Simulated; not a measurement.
Related cells compared by their Bader charge of Ge.

Cell A: a supercell of 64 sites of BP (zinc blende, F-43m) with Ge on a P site (2 B at 1.92–1.96 Å and 1 P at 2.09 Å); P off the lattice sites (2 B at 1.89 Å and 1 Ge at 2.09 Å and 2 P at 2.35 Å); the closest two of these centres are 2.1 Å apart; spin state with PBE: run without spin, k-point mesh 3×3×3.
```yaml
crystal:
  lattice:
    - [9.09634, 0.00000, 0.00000]
    - [0.00000, 9.09634, 0.00000]
    - [0.00000, 0.00000, 9.09634]
  atoms:
    - { symbol: B, position: [0.99833, 0.00182, 0.00428] }
    - { symbol: B, position: [0.99731, 0.25146, 0.25355] }
    - { symbol: B, position: [0.24795, 0.00082, 0.25355] }
    - { symbol: B, position: [0.24694, 0.25044, 0.00366] }
    - { symbol: P, position: [0.12156, 0.12508, 0.37756] }
    - { symbol: P, position: [0.12351, 0.37516, 0.12795] }
    - { symbol: P, position: [0.37165, 0.12702, 0.12796] }
    - { symbol: P, position: [0.37005, 0.37356, 0.37675] }
    - { symbol: B, position: [0.99676, 0.00028, 0.50006] }
    - { symbol: B, position: [0.99744, 0.25021, 0.75126] }
    - { symbol: B, position: [0.24670, 0.00093, 0.75127] }
    - { symbol: B, position: [0.24580, 0.24931, 0.50130] }
    - { symbol: P, position: [0.12239, 0.12590, 0.87749] }
    - { symbol: P, position: [0.12173, 0.37586, 0.62708] }
    - { symbol: P, position: [0.37234, 0.12524, 0.62709] }
    - { symbol: P, position: [0.37132, 0.37482, 0.87797] }
    - { symbol: B, position: [0.00622, 0.49762, 0.99613] }
    - { symbol: B, position: [0.99914, 0.74898, 0.25146] }
    - { symbol: B, position: [0.24733, 0.50127, 0.25261] }
    - { symbol: B, position: [0.24509, 0.75135, 0.00048] }
    - { symbol: P, position: [0.12290, 0.62583, 0.37760] }
    - { symbol: P, position: [0.12315, 0.87588, 0.12834] }
    - { symbol: P, position: [0.36627, 0.62523, 0.12116] }
    - { symbol: P, position: [0.37408, 0.87476, 0.37832] }
    - { symbol: B, position: [0.99697, 0.50339, 0.50371] }
    - { symbol: B, position: [0.00432, 0.75232, 0.75706] }
    - { symbol: B, position: [0.24399, 0.49996, 0.75579] }
    - { symbol: B, position: [0.24809, 0.74935, 0.50299] }
    - { symbol: P, position: [0.12519, 0.62654, 0.87748] }
    - { symbol: P, position: [0.12293, 0.87618, 0.62608] }
    - { symbol: P, position: [0.36541, 0.62458, 0.63561] }
    - { symbol: P, position: [0.37075, 0.87764, 0.87735] }
    - { symbol: B, position: [0.49411, 0.00970, 0.99614] }
    - { symbol: B, position: [0.49777, 0.25084, 0.25262] }
    - { symbol: B, position: [0.74547, 0.00262, 0.25146] }
    - { symbol: B, position: [0.74788, 0.24858, 0.00047] }
    - { symbol: P, position: [0.62232, 0.12641, 0.37760] }
    - { symbol: P, position: [0.62173, 0.36977, 0.12114] }
    - { symbol: P, position: [0.87238, 0.12665, 0.12834] }
    - { symbol: P, position: [0.87125, 0.37760, 0.37831] }
    - { symbol: B, position: [0.49988, 0.00049, 0.50372] }
    - { symbol: B, position: [0.49646, 0.24750, 0.75579] }
    - { symbol: B, position: [0.74884, 0.00782, 0.75706] }
    - { symbol: B, position: [0.74584, 0.25160, 0.50297] }
    - { symbol: P, position: [0.62304, 0.12869, 0.87748] }
    - { symbol: P, position: [0.62108, 0.36893, 0.63559] }
    - { symbol: P, position: [0.87268, 0.12645, 0.62607] }
    - { symbol: P, position: [0.87415, 0.37426, 0.87735] }
    - { symbol: B, position: [0.49673, 0.50024, 0.00121] }
    - { symbol: B, position: [0.48274, 0.76170, 0.22913] }
    - { symbol: B, position: [0.75826, 0.48624, 0.22908] }
    - { symbol: B, position: [0.74957, 0.75307, 0.99791] }
    - { symbol: P, position: [0.66959, 0.67304, 0.24705] }
    - { symbol: P, position: [0.61911, 0.88978, 0.11525] }
    - { symbol: P, position: [0.88630, 0.62261, 0.11524] }
    - { symbol: P, position: [0.86987, 0.87336, 0.37614] }
    - { symbol: B, position: [0.47742, 0.48094, 0.52424] }
    - { symbol: B, position: [0.49694, 0.75200, 0.75506] }
    - { symbol: B, position: [0.74850, 0.50045, 0.75505] }
    - { symbol: B, position: [0.76585, 0.76936, 0.53357] }
    - { symbol: P, position: [0.62285, 0.62635, 0.87786] }
    - { symbol: P, position: [0.62443, 0.88453, 0.63866] }
    - { symbol: P, position: [0.88102, 0.62793, 0.63865] }
    - { symbol: P, position: [0.87536, 0.87885, 0.87657] }
    - { symbol: Ge, position: [0.62074, 0.62436, 0.46677] }
```

Cell B: a supercell of 64 sites of BP (zinc blende, F-43m) with Ge off the lattice sites (4 B at 2.09 Å and 6 P at 2.45 Å); spin state with PBE: run without spin, k-point mesh 3×3×3.
```yaml
crystal:
  lattice:
    - [9.09634, 0.00000, 0.00000]
    - [0.00000, 9.09634, 0.00000]
    - [0.00000, 0.00000, 9.09634]
  atoms:
    - { symbol: B, position: [0.00299, 0.00266, 0.00462] }
    - { symbol: B, position: [0.00011, 0.25104, 0.24884] }
    - { symbol: B, position: [0.25138, 0.99977, 0.24884] }
    - { symbol: B, position: [0.25045, 0.25010, 0.00024] }
    - { symbol: P, position: [0.13015, 0.12980, 0.37007] }
    - { symbol: P, position: [0.12542, 0.37487, 0.12501] }
    - { symbol: P, position: [0.37521, 0.12508, 0.12500] }
    - { symbol: P, position: [0.37521, 0.37487, 0.37480] }
    - { symbol: B, position: [0.00757, 0.00726, 0.49262] }
    - { symbol: B, position: [0.00299, 0.25448, 0.75279] }
    - { symbol: B, position: [0.25483, 0.00266, 0.75280] }
    - { symbol: B, position: [0.25137, 0.25104, 0.50011] }
    - { symbol: P, position: [0.12571, 0.12537, 0.87551] }
    - { symbol: P, position: [0.12756, 0.37488, 0.62501] }
    - { symbol: P, position: [0.37521, 0.12723, 0.62501] }
    - { symbol: P, position: [0.37521, 0.37487, 0.87522] }
    - { symbol: B, position: [0.00011, 0.49870, 0.00117] }
    - { symbol: B, position: [0.00299, 0.74709, 0.24540] }
    - { symbol: B, position: [0.25044, 0.49963, 0.24978] }
    - { symbol: B, position: [0.25138, 0.74997, 0.00118] }
    - { symbol: P, position: [0.12570, 0.62437, 0.37451] }
    - { symbol: P, position: [0.12756, 0.87487, 0.12501] }
    - { symbol: P, position: [0.37521, 0.62466, 0.12501] }
    - { symbol: P, position: [0.37521, 0.87488, 0.37265] }
    - { symbol: B, position: [0.00299, 0.49526, 0.49723] }
    - { symbol: B, position: [0.00757, 0.74248, 0.75740] }
    - { symbol: B, position: [0.25138, 0.49871, 0.74991] }
    - { symbol: B, position: [0.25483, 0.74708, 0.49722] }
    - { symbol: P, position: [0.13015, 0.61993, 0.87994] }
    - { symbol: P, position: [0.14425, 0.87487, 0.62501] }
    - { symbol: P, position: [0.37522, 0.62251, 0.62501] }
    - { symbol: P, position: [0.37521, 0.87486, 0.87736] }
    - { symbol: B, position: [0.49905, 0.99977, 0.00117] }
    - { symbol: B, position: [0.49998, 0.25011, 0.24977] }
    - { symbol: B, position: [0.74742, 0.00266, 0.24539] }
    - { symbol: B, position: [0.75031, 0.25103, 0.00117] }
    - { symbol: P, position: [0.62470, 0.12537, 0.37451] }
    - { symbol: P, position: [0.62500, 0.37487, 0.12501] }
    - { symbol: P, position: [0.87521, 0.12723, 0.12501] }
    - { symbol: P, position: [0.87521, 0.37487, 0.37265] }
    - { symbol: B, position: [0.49560, 0.00265, 0.49723] }
    - { symbol: B, position: [0.49905, 0.25103, 0.74991] }
    - { symbol: B, position: [0.74285, 0.00721, 0.75734] }
    - { symbol: B, position: [0.74742, 0.25449, 0.49722] }
    - { symbol: P, position: [0.62029, 0.12979, 0.87993] }
    - { symbol: P, position: [0.62285, 0.37486, 0.62501] }
    - { symbol: P, position: [0.87520, 0.14387, 0.62500] }
    - { symbol: P, position: [0.87521, 0.37487, 0.87736] }
    - { symbol: B, position: [0.49997, 0.49964, 0.00025] }
    - { symbol: B, position: [0.49904, 0.74996, 0.24885] }
    - { symbol: B, position: [0.75031, 0.49871, 0.24884] }
    - { symbol: B, position: [0.74742, 0.74708, 0.00462] }
    - { symbol: P, position: [0.62029, 0.61995, 0.37009] }
    - { symbol: P, position: [0.62285, 0.87487, 0.12501] }
    - { symbol: P, position: [0.87521, 0.62252, 0.12500] }
    - { symbol: P, position: [0.87519, 0.87487, 0.35600] }
    - { symbol: B, position: [0.49905, 0.49870, 0.50010] }
    - { symbol: B, position: [0.49560, 0.74709, 0.75278] }
    - { symbol: B, position: [0.74741, 0.49525, 0.75280] }
    - { symbol: B, position: [0.74284, 0.74253, 0.49267] }
    - { symbol: P, position: [0.62470, 0.62437, 0.87551] }
    - { symbol: P, position: [0.60624, 0.87488, 0.62501] }
    - { symbol: P, position: [0.87519, 0.60586, 0.62501] }
    - { symbol: P, position: [0.87520, 0.87487, 0.89401] }
    - { symbol: Ge, position: [0.87531, 0.87486, 0.62501] }
```

Computed with an electronic-structure code (plane waves, PAW), the program's default PAW set, cutoff 420 eV. The structures are at rest with PBE, within the held lattices. Neutral cells; Fermi-Dirac smearing of at most 0.05 eV in the solids, energies taken to zero width. Larger cells are relaxed from a start prepared with the learned potential CHGNet, on a coarser mesh till forces fall under 0.03 eV/Å, which some starts already meet. No structure search was made; lower ones may exist. No correction for cell size. A dispersion term ran beside these levels; it doesn't touch the electrons. Electrons of density maxima off the nuclei are shared among the atoms. Mean over the atoms, with the range where they differ; positive means electrons lost.

**Question.** Give the Bader charge of Ge (e) at the level PBE, cell by cell.

**Answer.** 
```csv
cell,PBE
A,0.48
B,0.71
```

With PBE the value of B exceeds that of A by 0.23 e.

The program is a first-principles code.
